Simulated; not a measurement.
# CdS: response to strain

Consider CdS in the wurtzite structure (space group P6_3mc, No. 186; a = 4.074 Å, c = 6.637 Å). Axes: x lies along a and z along c of the hexagonal cell.

Strains are applied to the cell and any free atomic positions relax.

Computed with Kohn–Sham DFT with the LDA functional, run with PAW and 420 eV plane waves, spin-orbit coupling left out.

Candidates:
(a) uniaxial strain ε_zz = −0.60 %
(b) uniaxial strain ε_zz = −1.20 %
(c) uniaxial strain ε_zz = −2.40 %
(d) uniaxial strain ε_zz = −1.80 %
(e) uniaxial strain ε_zz = −3.00 %

Notes on the quantities. energy relative to the base: free energy F.

Q: Order them by energy relative to the base, lowest first.

A: (a) uniaxial strain ε_zz = −0.60 % (+0.3 meV/atom), (b) uniaxial strain ε_zz = −1.20 % (+1.1 meV/atom), (d) uniaxial strain ε_zz = −1.80 % (+2.6 meV/atom), (c) uniaxial strain ε_zz = −2.40 % (+4.5 meV/atom), (e) uniaxial strain ε_zz = −3.00 % (+7.1 meV/atom)

Stability against distortions was not tested.
